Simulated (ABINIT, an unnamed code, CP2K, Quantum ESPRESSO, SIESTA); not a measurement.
# ZrN (Fm-3m, 2 atoms in the cell) computed with different codes at matched settings

Self-consistent single point.

```yaml
crystal:
  lattice:
    - [0.00000, 2.33992, 2.33992]
    - [2.33992, 0.00000, 2.33992]
    - [2.33992, 2.33992, 0.00000]
  atoms:
    - { symbol: Zr, position: [0.50000, 0.50000, 0.50000] }
    - { symbol: N, position: [0.00000, 0.00000, 0.00000] }
```

All programs got the same cell, k-point mesh and kind of occupations (in the unnamed code's words: kpoints.mp_grid.grid = 8 8 8; scf.occupations.method = fermi_dirac; scf.occupations.width = 0.05 eV); potentials, basis and cutoffs are each program's usual ones.

| code | model | pressure (GPa) | k-points | cutoff |
|---|---|---|---|---|
| Quantum ESPRESSO | PBE, PseudoDojo standard norm-conserving (PBE) pseudopotentials | -11.81 | 29 | 85 Ry |
| SIESTA | GGA PBE, numerical atomic orbitals DZP, PseudoDojo PBE standard norm-conserving potentials (rewritten from UPF to PSML) | -9.17 | 296 | grid 350 Ry |
| unnamed code | PBE, PAW files | -12.34 | 29 | default |
| ABINIT | PBE, norm-conserving pseudopotentials (PseudoDojo nc-sr-05 PBE standard) | -11.82 | 29 | 42 Ha |
| CP2K | PBE, GPW, DZVP-MOLOPT-SR-GTH basis, GTH-PBE potentials (GTH_POTENTIALS) | -12.47 | 260 | grid 500 Ry |

The spread over the programs that give each value: pressure within 3.30 GPa.

The starting cell comes from a database of computed structures (which also holds hypothetical and non-ambient phases and stackings), without a prior relaxation at this level. Its lattice was rescaled by a random factor within 2.5 % of one. On the unnamed code's run: In the base run, with a pressure of about -12 GPa the cell is away from its equilibrium volume at this level.

**Question.** Why do the programs differ, and what cannot be compared?

**Answer.** Differences of this kind can come from the potentials, where these differ, and from what each basis and cutoff leave unconverged. The zero of total energies and Fermi levels follows the potentials and each program's conventions, so they are not compared here. SIESTA and CP2K use small atom-centred bases, whose incompleteness enters pressures, forces and empty levels differently from a plane-wave cutoff. The unnamed code's pressure is given at a fixed set of plane waves, as the other plane-wave codes print theirs; with its correction for the finite basis it is -11.99 GPa. The programs reduce the same mesh by symmetry to different extents, which changes the work and not the result. In the pressure, SIESTA (by 2.64) lies more than 1 GPa from the median of the plane-wave programs.

Left out of this page: GPAW, Elk and FLEUR (not drawn, or without a comparable value).

The unnamed code is a program for electronic structure.

Keys are those of the unnamed code.
